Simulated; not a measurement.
**Stacking variants in WS2**

Base system: WS$_{2}$ (space group R3m, No. 160; a = 3.1720 Å, c = 18.7251 Å (hexagonal axes); layered, stacked along the Cartesian z axis).

Each stacking is fully relaxed; a/√3 is a third of the long diagonal of a hexagonal layer's cell, and shifts in brackets are in units of the in-plane vectors.

Method: r2SCAN+rVV10 (PAW, without spin-orbit coupling), earlier PAW set.

Notes on the quantities. gap character: in this cell's own zone, which can be folded.

```json
[
 {"change": "base", "band gap": "1.16 eV", "volume per atom": "18.13 Å³", "gap character": "–"},
 {"change": "two layers a cell, second turned by 180° and shifted by a/√3 one way, start P6_3/mmc", "band gap": "1.48 eV", "volume per atom": "19.73 Å³", "gap character": "indirect, Γ → k = (0.167, 0.167, 0) in the run's primitive reciprocal basis"},
 {"change": "two layers a cell, second shifted by a/√3 one way, start P-6m2", "band gap": "1.16 eV", "volume per atom": "18.13 Å³", "gap character": "indirect, Γ → K–Γ (47 % along)"},
 {"change": "two layers a cell, second turned by 180° and not shifted, start P6_3/mmc", "band gap": "1.22 eV", "volume per atom": "18.35 Å³", "gap character": "indirect, Γ → K–Γ (47 % along)"},
 {"change": "two layers a cell, second turned by 180° and shifted by a/√3 the other way, start P6_3/mmc", "band gap": "1.13 eV", "volume per atom": "18.12 Å³", "gap character": "indirect, Γ → K–Γ (47 % along)"},
 {"change": "one layer a cell, next layer not shifted, start P-6m2", "band gap": "1.49 eV", "volume per atom": "19.80 Å³", "gap character": "indirect, A → k = (0.167, 0.167, 0) in the run's primitive reciprocal basis"}
]
```

With W present, leaving out spin-orbit coupling can change the band edges. Whether these cells are dynamically stable was not tested. Labels are those of the standard path for the cell's own space group.
